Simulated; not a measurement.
An unnamed-code run: Ag with a change (uniaxial strain ε_zz = −1.00 %); PBE in the unnamed code (plane waves to 420 eV, PAW, no spin-orbit coupling).

Input:

Unnamed-code input:
```yaml
crystal:
  lattice:
    - [0, 2.0741638401, 2.0534222017]
    - [2.0741638401, 0, 2.0534222017]
    - [2.0741638401, 2.0741638401, 0]
  atoms:
    - { symbol: Ag, position: [0, 0, 0] }
basis: { ecutwfc: 420, ecutrho_ratio: 4, xc_grid: 2, fft_grid_basis: typed }
kpoints: { mp_grid: { grid: [27, 27, 27] } }
hamiltonian:
  xc: pbe
  dispersion: none
  pseudopotentials: { kind: paw }
scf: { occupations: { method: fermi_dirac, width: 0.1 }, convergence: { dr2_threshold: 0.0000000001 } }
relax: { f_tol: 0.005, max_steps: 50 }
output: { forces: true, stress: true }
checkpoint: { write: state.ck, write_every: 1000 }
```

Output:

```
Relaxation: its limit of steps is 50 (relax.max_steps)
WARN dft: RAYON_NUM_THREADS=1 ignored (pool sized by the plan → 1); use --threads N
Pseudopotentials: kind: paw
Pseudopotential: Ag, paw, valence charge 19
Functional definition: PBE
Crystal: 1 atoms, lattice volume = 17.668 Å³
Basis set: ecut = 420 eV, 331 PW (Γ), exchange–correlation on 40×40×40 points (8 copies of the dense FFT grid, shifted against one another)
Bands: 14, of which v1, the nominal top of the filled ones, is band 10 counted from 1 (9 counted from 0)
Symmetry: 16 space group operations
Space group: I4/mmm (ITA 139), of the structure as read, at distance tolerance 2.6e-5 Å
k-points: 1470 of 19683
Initial density: superposition of atomic densities (neutral atoms: chi_scale 0, normalization atom), corrected by the library's trained network
Initial wavefunctions: pseudopotential atomic-orbital guess
Eigensolver: davidson
Functional: x = pbe(κ = 0.804, μ = 0.2195149727645171), c = pbe(β = 0.06672455060314922)
SCF iter   1: F=—  HF=-7590.556927 eV  |F-HF|=—  |Δ(HF+E_count)|=         —  Δρ=7.84e-4  dr2=1.49e-5  ethr=1.77e-3  ⟨swp⟩=4.7  Hψ=102207  notcnv=0
all-band conjugate gradients solve this SCF's bands
preconditioner: auto → none
SCF iter   2: F=—  HF=-7590.557125 eV  |F-HF|=—  |Δ(HF+E_count)|=   1.98e-4  Δρ=4.38e-4  dr2=4.94e-6  ethr=7.85e-8  ⟨swp⟩=2.2  Hψ=46811  notcnv=0
SCF iter   3: F=—  HF=-7590.557168 eV  |F-HF|=—  |Δ(HF+E_count)|=   4.29e-5  Δρ=3.33e-5  dr2=1.34e-7  ethr=2.60e-8  ⟨swp⟩=2.0  Hψ=28669  notcnv=0
SCF iter   4: F=—  HF=-7590.557162 eV  |F-HF|=—  |Δ(HF+E_count)|=   6.49e-6  Δρ=3.28e-5  dr2=1.55e-7  ethr=7.08e-10  ⟨swp⟩=2.0  Hψ=32932  notcnv=0
SCF iter   5: F=—  HF=-7590.557162 eV  |F-HF|=—  |Δ(HF+E_count)|=   4.09e-8  Δρ=7.67e-6  dr2=8.53e-9  ethr=7.08e-10  ⟨swp⟩=2.1  Hψ=29480  notcnv=0
SCF iter   6: F=—  HF=-7590.557162 eV  |F-HF|=—  |Δ(HF+E_count)|=   1.51e-9  Δρ=1.12e-6  dr2=1.89e-10  ethr=4.49e-11  ⟨swp⟩=2.6  Hψ=31666  notcnv=0
SCF iter   7: F=-7590.557162 eV  HF=-7590.557162 eV  |F-HF|=1.82e-12  |Δ(HF+E_count)|=  3.46e-11  Δρ=9.89e-8  dr2=1.57e-12  ethr=1.00e-12  ⟨swp⟩=4.0  Hψ=58546  notcnv=0
SCF 1 converged in 7 iterations: F = -7590.557162 eV  dr2 = 1.57e-12
relax step   1: F+E_penalty+E_count = -7590.55716157 eV  Δ(F+E_penalty+E_count) = +0.000e0 eV  max|allowed force component| = 0.000e0 eV/Å  Δτ_max = 0.0000 Å  (7 SCF iters, accepted)
SCF converged after 7 iterations
Free energy (F): -7590.557162 eV
Harris-Foulkes:  -7590.557162 eV  (|F-HF|=1.82e-12)
Internal energy: -7590.547600 eV  (E = F + TS)
E sigma→0 (E₀):  -7590.552381 eV
Entropy (-TS):   -0.009562 eV (-9.562 meV/atom)
Fermi energy:    16.596884 eV
--- Per-component energies (eV) ---
  E_band       = -247.203729
  E_kinetic    = 527.098553
  E_local      = -2249.131220  (includes V_loc(G=0)·N_el)
  E_nonlocal   = 80.003019
  E_hartree    = 1020.550301
  E_xc         = -184.800512
  E_vxc        = -234.805265  (∫ρ·V_xc dr)
  E_paw        = -3901.985683  (= ΣΔE_a)
  E_vpaw       = -411.469668  (= ΣTr[D̂ρ^β])
  E_aug_tail   = 0.000330  (compensation charges beyond the density's cutoff)
  E_ewald      = -2882.282387
  E_smearing   = -0.009562  (= −TS)
  E_closure    = 0.000000  (closes the sum)
  Σ components = -7590.557162   (vs F -7590.557162, Δ=0.00e0)
  [band-id]    e_kinetic+e_local+e_nonlocal+2·e_hartree+e_vxc+e_vpaw+e_augmentation_tail = -247.203649   (vs E_band -247.203729, Δ=8.02e-5)
--- Forces (eV/Å), atoms counted from 1 ---
  atom   1  Ag    -0.00000000     0.00000000     0.00000000
  max |Σ_I F_I| component: 9.86e-32 eV/Å
--- Stress (GPa, compression-positive) ---
        0.848669       0.000000       0.000000
        0.000000       0.848669       0.000000
        0.000000       0.000000       1.129669
  P = ⅓ Tr σ = 0.9423 GPa (9.423 kbar)
  The stress holds the Pulay correction. Without it, at fixed plane waves, as pw.x and ABINIT print it: P = 0.8772 GPa
  The stress includes an estimate of the error left by incomplete SCF convergence (largest component -0.0002 GPa).
--- Band table ---
  band table: none
--- Relaxed structure (1 steps of the walk, 1 accepted, 0 SCFs on fresh bases) ---
  F+E_penalty+E_count = -7590.55716157 eV   max|allowed force component| = 0.000e0 eV/Å
  atoms:
    - { symbol: Ag, position: [0.0, 0.0, 0.0] }
```

Stability against distortions was not tested. The cell was made from Ag in the fcc (Cu type) structure (space group Fm-3m, No. 225) by this change: uniaxial strain ε_zz = −1.00 %.
